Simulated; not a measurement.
A run: SiS2 with a change (Si → B); plane-wave PAW DFT at the r2SCAN level (500 eV), no spin-orbit coupling.

Input:

Input:
```yaml
crystal:
  lattice:
    - [-2.13973162, 4.5027753067, 2.5947212243]
    - [2.13973162, -4.5027753067, 2.5947212243]
    - [2.13973162, 4.5027753067, -2.5947212243]
  atoms:
    - { symbol: S, position: [0.8915770165, 0.7632169736, 0.6547939902] }
    - { symbol: S, position: [0.3915770165, 0.7367830264, 0.1283600429] }
    - { symbol: S, position: [0.6084229835, 0.2632169736, 0.8716399571] }
    - { symbol: S, position: [0.1084229835, 0.2367830264, 0.3452060098] }
    - { symbol: B, position: [0.75, 0.75, 0] }
    - { symbol: B, position: [0.25, 0.25, 0] }
basis: { ecutwfc: 500, ecutrho_ratio: 4, xc_grid: 4, fft_grid_basis: typed }
kpoints: { mp_grid: { grid: [14, 14, 14] } }
hamiltonian:
  xc: r2scan
  dispersion: none
  pseudopotentials: { kind: paw }
scf: { occupations: { method: fermi_dirac, width: 0.05 }, convergence: { dr2_threshold: 0.0000000006 } }
output: { forces: true, stress: true }
checkpoint: { write: state.ck, write_every: 1000 }
```

Output (explanatory and most iteration lines left out):

```
Pseudopotential: S, paw, valence charge 6
Pseudopotential: B, paw, valence charge 3
Crystal: 6 atoms, lattice volume = 99.998 Å³
Basis set: ecut = 500 eV, 2551 PW (Γ), exchange–correlation on 180×180×180 points (64 copies of the dense FFT grid, shifted against one another)
Bands: 21, of which v1, the nominal top of the filled ones, is band 15 counted from 1 (14 counted from 0)
Symmetry: 8 space group operations
Space group: Ibam (ITA 72), of the structure as read, at distance tolerance 4.6e-5 Å
k-points: 428 of 2744
Functional: x = r2scan, c = r2scan; τ floored in thin density (d = 2e-4 eV/Å³)
SCF iter   1: F=—  HF=-3937.072766 eV  |F-HF|=—  |Δ(HF+E_count)|=         —  Δρ=7.37e-3  dr2=5.02e-2  dr2_τ=2.31e-1  ethr=1.77e-3  ⟨swp⟩=6.1  Hψ=49205  notcnv=0  defer=187
SCF iter   2: F=—  HF=-3937.154058 eV  |F-HF|=—  |Δ(HF+E_count)|=   8.13e-2  Δρ=4.40e-3  dr2=1.63e-2  dr2_τ=1.76e-4  ethr=1.67e-4  ⟨swp⟩=2.0  Hψ=20474  notcnv=0  defer=428
SCF 1 converged in 8 iterations: F = -3937.149450 eV  dr2 = 3.81e-10
SCF converged after 8 iterations
Free energy (F): -3937.149450 eV
Internal energy: -3937.119929 eV  (E = F + TS)
E sigma→0 (E₀):  -3937.134690 eV
Entropy (-TS):   -0.029521 eV (-4.920 meV/atom)
Fermi energy:    5.310549 eV
--- Forces (eV/Å), atoms counted from 1 ---
  atom   1  S      0.00023566     0.00030269     0.00000000
  atom   2  S     -0.00023566     0.00030269     0.00000000
  atom   3  S      0.00023566    -0.00030269     0.00000000
  atom   4  S     -0.00023566    -0.00030269    -0.00000000
  atom   5  B      0.00000000     0.00000000     0.00000000
  atom   6  B      0.00000000     0.00000000     0.00000000
--- Stress (GPa, compression-positive) ---
       -0.001657       0.000000       0.000000
        0.000000      -0.001883       0.000000
        0.000000       0.000000      -0.002146
  P = ⅓ Tr σ = -0.0019 GPa (-0.019 kbar)
```

No phonon test of stability was made. The final runs are not spin-polarised. The cell was made from SiS2 by this change: Si → B; the result is a hypothetical phase, not in the database extracts checked. No dispersion term is included, though the crystal is made of layers, chains or molecules, so its spacings can come out too wide.
